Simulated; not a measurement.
Structure of amorphous Si21O50 on 4H silicon carbide (0001) (periodic cell): Atoms 1 to 120 are the crystal's; the lateral cell is the crystal's, and c was relaxed.

```
C60O50Si81
1.0
    9.28226     0.00000     0.00000
    0.00000    10.71824     0.00000
    0.00000     0.00000    23.67571
C Si O
60 81 50
Direct
  0.00151   0.15646   0.01574
  0.16605   0.40410   0.00764
  0.98465   0.65582   0.00827
  0.17206   0.90479   0.00430
  0.33367   0.15827   0.01985
  0.48761   0.40694   0.00581
  0.33172   0.66635   0.00326
  0.51119   0.90405   0.00486
  0.66615   0.16032   0.01605
  0.83130   0.41454   0.00828
  0.67995   0.65615   0.00785
  0.83481   0.90843   0.01298
  0.00448   0.99555   0.11676
  0.16827   0.24676   0.11791
  0.00238   0.49513   0.11599
  0.16488   0.74556   0.11497
  0.33718   0.99368   0.11482
  0.50114   0.24745   0.11748
  0.33325   0.49756   0.11551
  0.50262   0.74562   0.11389
  0.66681   0.99683   0.11604
  0.83463   0.24905   0.11438
  0.66412   0.49497   0.11494
  0.83381   0.74614   0.11906
  0.17003   0.08323   0.22329
  0.00214   0.33332   0.22330
  0.16869   0.58426   0.22296
  0.00269   0.83374   0.22380
  0.50139   0.08407   0.22348
  0.33541   0.33454   0.22351
  0.50152   0.58462   0.22256
  0.33566   0.83336   0.22235
  0.83534   0.08362   0.22262
  0.66882   0.33383   0.22317
  0.83484   0.58261   0.22271
  0.66807   0.83419   0.22334
  0.00275   0.00414   0.33018
  0.16967   0.25357   0.33023
  0.00344   0.50473   0.32894
  0.17097   0.75506   0.33016
  0.33565   0.00490   0.33056
  0.50285   0.25497   0.33036
  0.33600   0.50449   0.32928
  0.50396   0.75546   0.33020
  0.66778   0.00417   0.33049
  0.83635   0.25329   0.32883
  0.66834   0.50541   0.32916
  0.83696   0.75479   0.32912
  0.00258   0.17366   0.43780
  0.17000   0.42424   0.43646
  0.00542   0.67566   0.43641
  0.16989   0.92571   0.43927
  0.33835   0.17779   0.43899
  0.50233   0.42778   0.43786
  0.34200   0.67415   0.43552
  0.49675   0.92649   0.44097
  0.67148   0.17523   0.43673
  0.83581   0.42392   0.43228
  0.67607   0.67702   0.43738
  0.83405   0.92570   0.43667
  0.99138   0.99141   0.03515
  0.16410   0.23895   0.03730
  0.99936   0.49196   0.03565
  0.15003   0.73726   0.03418
  0.34057   0.98949   0.03276
  0.50011   0.24214   0.03666
  0.32540   0.49381   0.03558
  0.51057   0.73931   0.03207
  0.67471   0.99246   0.03349
  0.83509   0.24331   0.02990
  0.66129   0.49213   0.03386
  0.83208   0.75096   0.03952
  0.17000   0.07895   0.14216
  0.00080   0.32959   0.14250
  0.16660   0.58093   0.14237
  0.00107   0.83086   0.14331
  0.50203   0.07978   0.14233
  0.33458   0.33078   0.14283
  0.50089   0.58122   0.14163
  0.33489   0.82841   0.14049
  0.83504   0.08114   0.14094
  0.66845   0.33016   0.14217
  0.83324   0.57908   0.14172
  0.66694   0.83151   0.14258
  0.00254   0.00104   0.24915
  0.16918   0.25034   0.24928
  0.00230   0.50076   0.24863
  0.16949   0.75142   0.24929
  0.33576   0.00060   0.24947
  0.50210   0.25123   0.24939
  0.33542   0.50152   0.24891
  0.50228   0.75169   0.24919
  0.66813   0.00111   0.24928
  0.83555   0.25017   0.24866
  0.66779   0.50113   0.24868
  0.83535   0.75074   0.24859
  0.00230   0.17101   0.35637
  0.16989   0.42104   0.35552
  0.00330   0.67227   0.35542
  0.17010   0.92246   0.35728
  0.33692   0.17184   0.35739
  0.50213   0.42270   0.35618
  0.33840   0.67123   0.35553
  0.49997   0.92240   0.35796
  0.67018   0.17177   0.35600
  0.83568   0.42095   0.35342
  0.67195   0.67272   0.35598
  0.83539   0.92162   0.35604
  0.00056   0.00723   0.46285
  0.16816   0.25890   0.46302
  0.00169   0.50752   0.45786
  0.17550   0.75661   0.46008
  0.32920   0.01591   0.46960
  0.50837   0.26172   0.46262
  0.33398   0.50998   0.46293
  0.50834   0.75754   0.46220
  0.66670   0.00943   0.46197
  0.83725   0.26040   0.46178
  0.67279   0.50964   0.45975
  0.84281   0.76228   0.46467
  0.84275   0.43209   0.55316
  0.67793   0.49579   0.65052
  0.70089   0.93452   0.78296
  0.65711   0.00723   0.59913
  0.27832   0.05618   0.86665
  0.49750   0.84726   0.88273
  0.38808   0.64935   0.80999
  0.31718   0.32098   0.91441
  0.52576   0.26371   0.59893
  0.83378   0.61993   0.95138
  0.93458   0.89346   0.57555
  0.73261   0.69257   0.70121
  0.19819   0.18020   0.70359
  0.23380   0.16365   0.57944
  0.51471   0.75688   0.59901
  0.05448   0.70872   0.65415
  0.24459   0.63350   0.57116
  0.03698   0.01628   0.78868
  0.46699   0.12899   0.75781
  0.21096   0.76478   0.76443
  0.36285   0.36749   0.78091
  0.81507   0.95658   0.61825
  0.69805   0.54405   0.71614
  0.83924   0.28567   0.53240
  0.63526   0.66311   0.63638
  0.54675   0.89140   0.94542
  0.61060   0.04329   0.74981
  0.30510   0.04544   0.54085
  0.37734   0.10395   0.81435
  0.83311   0.46029   0.94860
  0.05590   0.84087   0.61963
  0.46687   0.37947   0.94466
  0.21036   0.66757   0.81900
  0.10684   0.05721   0.84918
  0.31761   0.66850   0.94894
  0.62091   0.14643   0.62359
  0.53484   0.27420   0.53128
  0.89057   0.69520   0.67616
  0.35906   0.24368   0.61172
  0.62819   0.90475   0.84302
  0.34287   0.91477   0.87177
  0.82926   0.45368   0.62179
  0.50329   0.27981   0.76273
  0.11167   0.59717   0.61296
  0.55915   0.39440   0.63436
  0.23711   0.31991   0.73401
  0.12451   0.89292   0.76845
  0.15637   0.90654   0.95020
  0.86177   0.78239   0.53541
  0.15926   0.25541   0.53297
  0.36336   0.69358   0.61560
  0.86622   0.98086   0.79124
  0.13536   0.15143   0.63794
  0.15307   0.69576   0.70869
  0.69698   0.80489   0.74246
  0.65776   0.01371   0.53120
  0.39011   0.76275   0.76010
  0.99794   0.00141   0.53355
  0.41837   0.51392   0.77963
  0.69698   0.50479   0.52989
  0.31716   0.52161   0.53369
  0.30672   0.16533   0.91436
  0.49182   0.69849   0.86100
  0.06567   0.12488   0.74195
  0.31107   0.35582   0.84712
  0.19085   0.74576   0.52936
  0.98548   0.49926   0.52775
  0.54378   0.89773   0.62150
  0.53074   0.74773   0.53185
  0.17636   0.38588   0.94600
  0.35062   0.10062   0.70714
```

These are PBE, scalar-relativistic without spin-orbit coupling (plane waves to 420 eV, PAW) values and carry that method's errors.

The film was packed at random, melted and quenched on the CHGNet potential while the crystal's atoms were held, annealed with the faces free, and all was then relaxed with DFT. O atoms were pushed apart under 1.9 Å during the dynamics, to hinder bonds among them. The hot cell started wider than the set density and was brought back towards it in steps. It is the lowest in DFT energy of 8 quenches. It is a model cell: composition and starting density were chosen by hand. No dispersion term was used.

Cut-offs for bonds: C-C 1.78 Å, C-Si 2.19 Å, C-O 1.70 Å, Si-Si 2.60 Å, Si-O 1.98 Å, O-O 1.58 Å. Two cations that share two anions don't count as bonded, nor two that share one unless they lie closer than C-C 1.63 Å, C-Si 2.00 Å, Si-Si 2.38 Å.

### Question
Which bonds join crystal and film, and how many per nm² of interface (two interfaces a cell)?

### Answer
Si-O: 12 (6.0 per nm²), C-O: 6 (3.0 per nm²), C-Si: 2 (1.0 per nm²), Si-Si: 1 (0.5 per nm²).

### Question
Give the coordination and bond lengths of the film's atoms.

### Answer

The mean coordination of Si comes out as 4.00 (21 with 4). The mean coordination of O is 1.98 (2 with 1, 47 with 2, 1 with 3). The mean Si-O bond is 1.647 Å (spread 0.043 Å). The bond angle at Si is mean 108.2°, spread 10.8° and the bond angle at O is mean 133.7°, spread 21.4°.

### Question
How many Si atoms have 0, 1, 2, 3 and 4 or more oxygen neighbours?

### Answer
0: 48, 1: 13, 4: 20.
